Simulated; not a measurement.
Start of a relaxation of polar orthorhombic HfO2 with Si, 48 sites, prepared with a machine-learned potential:

```yaml
crystal:
  lattice:
    - [10.58774, 0.00000, 0.00000]
    - [0.00000, 10.13816, 0.00000]
    - [0.00000, 0.00000, 5.10122]
  atoms:
    - { symbol: Si, position: [0.25171, 0.37429, 0.28940] }
    - { symbol: Hf, position: [0.25890, 0.87271, 0.28409] }
    - { symbol: Hf, position: [0.75640, 0.37323, 0.27340] }
    - { symbol: Hf, position: [0.76964, 0.86858, 0.26386] }
    - { symbol: Hf, position: [0.48839, 0.37204, 0.76524] }
    - { symbol: Hf, position: [0.47886, 0.87115, 0.77664] }
    - { symbol: Hf, position: [0.97588, 0.37354, 0.77580] }
    - { symbol: Hf, position: [0.99242, 0.86219, 0.76574] }
    - { symbol: Hf, position: [0.23354, 0.13542, 0.76746] }
    - { symbol: Hf, position: [0.25381, 0.61511, 0.78571] }
    - { symbol: Hf, position: [0.73768, 0.12484, 0.77374] }
    - { symbol: Hf, position: [0.73339, 0.63691, 0.75714] }
    - { symbol: Hf, position: [0.01498, 0.13316, 0.25861] }
    - { symbol: Hf, position: [0.02195, 0.62334, 0.28686] }
    - { symbol: Hf, position: [0.51431, 0.13384, 0.29774] }
    - { symbol: Hf, position: [0.51270, 0.63606, 0.25395] }
    - { symbol: O, position: [0.41833, 0.52363, 0.98430] }
    - { symbol: O, position: [0.42747, 0.98610, 0.10968] }
    - { symbol: O, position: [0.92459, 0.47399, 0.11340] }
    - { symbol: O, position: [0.93228, 0.97163, 0.09894] }
    - { symbol: O, position: [0.32737, 0.45746, 0.52647] }
    - { symbol: O, position: [0.32178, 0.96786, 0.61449] }
    - { symbol: O, position: [0.82473, 0.47899, 0.59767] }
    - { symbol: O, position: [0.82921, 0.96925, 0.60768] }
    - { symbol: O, position: [0.08072, 0.02665, 0.59056] }
    - { symbol: O, position: [0.08257, 0.52413, 0.62698] }
    - { symbol: O, position: [0.57790, 0.02283, 0.61767] }
    - { symbol: O, position: [0.57971, 0.51587, 0.55261] }
    - { symbol: O, position: [0.17931, 0.02571, 0.09743] }
    - { symbol: O, position: [0.17973, 0.49553, 0.12312] }
    - { symbol: O, position: [0.68131, 0.03124, 0.12139] }
    - { symbol: O, position: [0.67095, 0.52379, 0.07158] }
    - { symbol: O, position: [0.15522, 0.26994, 0.45378] }
    - { symbol: O, position: [0.14549, 0.75927, 0.52800] }
    - { symbol: O, position: [0.64539, 0.26090, 0.53099] }
    - { symbol: O, position: [0.64157, 0.76404, 0.50196] }
    - { symbol: O, position: [0.08908, 0.24133, 0.95158] }
    - { symbol: O, position: [0.11058, 0.74561, 0.02224] }
    - { symbol: O, position: [0.59397, 0.26826, 0.03610] }
    - { symbol: O, position: [0.60875, 0.76643, 0.00757] }
    - { symbol: O, position: [0.33725, 0.27860, 0.08613] }
    - { symbol: O, position: [0.35305, 0.75361, 0.02843] }
    - { symbol: O, position: [0.84630, 0.24248, 0.01974] }
    - { symbol: O, position: [0.85755, 0.73791, 0.00087] }
    - { symbol: O, position: [0.39912, 0.21444, 0.59356] }
    - { symbol: O, position: [0.39285, 0.72425, 0.53378] }
    - { symbol: O, position: [0.89547, 0.23674, 0.51501] }
    - { symbol: O, position: [0.89582, 0.73514, 0.50490] }
```

These are PBE (plane waves to 420 eV, PAW) values and carry that method's errors. Spin–orbit coupling is left out. Its k-point mesh 2×2×4, Fermi–Dirac width 0.01 eV.

Held fixed: nothing of the cell; free forces relaxed under 0.03 eV/Å.

Q: What does it relax into, and how much energy is released?

A: The energy falls by 0.731 eV. The cell shears strongly between its first and third axes and so leaves the orthorhombic shape: the energy released isn't just that of atoms settling around Si in the starting phase. With Si in place, the end has space group P1, as the start does.

```yaml
crystal:
  lattice:
    - [10.70968, -0.01252, 0.69809]
    - [-0.01198, 10.25440, 0.01740]
    - [0.33634, 0.00876, 5.11399]
  atoms:
    - { symbol: Si, position: [0.24891, 0.38301, 0.28214] }
    - { symbol: Hf, position: [0.27104, 0.89094, 0.32011] }
    - { symbol: Hf, position: [0.75825, 0.39938, 0.30884] }
    - { symbol: Hf, position: [0.77384, 0.89410, 0.32529] }
    - { symbol: Hf, position: [0.48418, 0.35792, 0.76840] }
    - { symbol: Hf, position: [0.48299, 0.85146, 0.76903] }
    - { symbol: Hf, position: [0.97705, 0.36508, 0.78518] }
    - { symbol: Hf, position: [0.99245, 0.85264, 0.78453] }
    - { symbol: Hf, position: [0.23722, 0.14656, 0.77806] }
    - { symbol: Hf, position: [0.24110, 0.62421, 0.79295] }
    - { symbol: Hf, position: [0.73626, 0.14471, 0.77451] }
    - { symbol: Hf, position: [0.73071, 0.64934, 0.77671] }
    - { symbol: Hf, position: [0.02253, 0.11118, 0.31731] }
    - { symbol: Hf, position: [0.01521, 0.60621, 0.33410] }
    - { symbol: Hf, position: [0.52388, 0.10320, 0.32028] }
    - { symbol: Hf, position: [0.49812, 0.59552, 0.26298] }
    - { symbol: O, position: [0.41155, 0.52604, 0.95442] }
    - { symbol: O, position: [0.44481, 0.96873, 0.10831] }
    - { symbol: O, position: [0.92229, 0.48649, 0.10278] }
    - { symbol: O, position: [0.94943, 0.97123, 0.11093] }
    - { symbol: O, position: [0.34052, 0.46718, 0.46835] }
    - { symbol: O, position: [0.35806, 0.98752, 0.60376] }
    - { symbol: O, position: [0.84773, 0.50251, 0.58976] }
    - { symbol: O, position: [0.86435, 0.00364, 0.59790] }
    - { symbol: O, position: [0.11304, 0.01094, 0.60080] }
    - { symbol: O, position: [0.09138, 0.51703, 0.63990] }
    - { symbol: O, position: [0.61202, 0.99921, 0.60142] }
    - { symbol: O, position: [0.59602, 0.49747, 0.53927] }
    - { symbol: O, position: [0.19825, 0.03469, 0.11137] }
    - { symbol: O, position: [0.17299, 0.49716, 0.13272] }
    - { symbol: O, position: [0.69661, 0.02991, 0.10892] }
    - { symbol: O, position: [0.66365, 0.50660, 0.05244] }
    - { symbol: O, position: [0.15718, 0.27631, 0.47683] }
    - { symbol: O, position: [0.14604, 0.75581, 0.51927] }
    - { symbol: O, position: [0.64631, 0.25217, 0.50664] }
    - { symbol: O, position: [0.64528, 0.75628, 0.50948] }
    - { symbol: O, position: [0.06703, 0.22634, 0.97551] }
    - { symbol: O, position: [0.07588, 0.71986, 0.00806] }
    - { symbol: O, position: [0.56275, 0.23173, 0.00485] }
    - { symbol: O, position: [0.57211, 0.73553, 0.00677] }
    - { symbol: O, position: [0.31427, 0.29051, 0.03325] }
    - { symbol: O, position: [0.31507, 0.77164, 0.99981] }
    - { symbol: O, position: [0.81424, 0.27585, 0.99715] }
    - { symbol: O, position: [0.82165, 0.77165, 0.00067] }
    - { symbol: O, position: [0.40007, 0.22500, 0.55550] }
    - { symbol: O, position: [0.39214, 0.72687, 0.51368] }
    - { symbol: O, position: [0.89809, 0.25185, 0.50146] }
    - { symbol: O, position: [0.89543, 0.75078, 0.51160] }
```
